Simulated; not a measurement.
Starting structure for C on monolayer 1H WS2, one in a 3x3 cell, started at the site 'top S'.

Host crystal: monolayer 1H WS2, with a band gap (PBE, scalar-relativistic without spin-orbit coupling).

```yaml
crystal:
  lattice:
    - [9.56220, 0.00000, 0.00000]
    - [-4.78110, 8.28111, 0.00000]
    - [0.00000, 0.00000, 22.50000]
  atoms:
    - { symbol: W, position: [0.11111, 0.22222, 0.50000] }
    - { symbol: W, position: [0.11111, 0.55556, 0.50000] }
    - { symbol: W, position: [0.11111, 0.88889, 0.50000] }
    - { symbol: W, position: [0.44444, 0.22222, 0.50000] }
    - { symbol: W, position: [0.44444, 0.55556, 0.50000] }
    - { symbol: W, position: [0.44444, 0.88889, 0.50000] }
    - { symbol: W, position: [0.77778, 0.22222, 0.50000] }
    - { symbol: W, position: [0.77778, 0.55556, 0.50000] }
    - { symbol: W, position: [0.77778, 0.88889, 0.50000] }
    - { symbol: S, position: [0.22222, 0.11111, 0.56983] }
    - { symbol: S, position: [0.22222, 0.44444, 0.56983] }
    - { symbol: S, position: [0.22222, 0.77778, 0.56983] }
    - { symbol: S, position: [0.55556, 0.11111, 0.56983] }
    - { symbol: S, position: [0.55556, 0.44444, 0.56983] }
    - { symbol: S, position: [0.55556, 0.77778, 0.56983] }
    - { symbol: S, position: [0.88889, 0.11111, 0.56983] }
    - { symbol: S, position: [0.88889, 0.44444, 0.56983] }
    - { symbol: S, position: [0.88889, 0.77778, 0.56983] }
    - { symbol: S, position: [0.22222, 0.11111, 0.43017] }
    - { symbol: S, position: [0.22222, 0.44444, 0.43017] }
    - { symbol: S, position: [0.22222, 0.77778, 0.43017] }
    - { symbol: S, position: [0.55556, 0.11111, 0.43017] }
    - { symbol: S, position: [0.55556, 0.44444, 0.43017] }
    - { symbol: S, position: [0.55556, 0.77778, 0.43017] }
    - { symbol: S, position: [0.88889, 0.11111, 0.43017] }
    - { symbol: S, position: [0.88889, 0.44444, 0.43017] }
    - { symbol: S, position: [0.88889, 0.77778, 0.43017] }
    - { symbol: C, position: [0.22222, 0.11111, 0.65250] }
```

Computed with PBE (plane waves to 420 eV, PAW).

Model: 28-atom slab, 2x2x1 mesh, Fermi-Dirac 0.01 eV, dipole correction, 1 atoms held, the rest relaxed; held to the part of the start's symmetry that mesh and held atoms allow; spin-polarised, no spin-orbit, no U, no dispersion correction. Held atoms (counted from 1): 5.

Problem. Which atoms move most when this structure relaxes, how far, and what energy is gained?

Solution. the energy falls by 0.15 eV. The run ends with a moment of 2.0 μB a cell. At the end it is bonded to S. In PBE it is, or lies within 0.03 eV of, the lowest of the starts that converged. Moves over a fifth of the largest (Å, atoms counted from 1):

```
atom     Δx    Δy     Δz
----  -----  ----  -----
C28    0.00  0.01  -0.16
W1    -0.02  0.02  -0.01
W4     0.02  0.02  -0.01
```

Path of the relaxation:

| step | E − E_final (eV) | largest force component (eV/Å) |
|---|---|---|
| 1 | 0.149 | 1.460 |
| 2 | 0.102 | 1.450 |
| 3 | 0.004 | 0.172 |
| 4 | 0.000 | 0.075 |
| 5 | 0.000 | 0.002 |
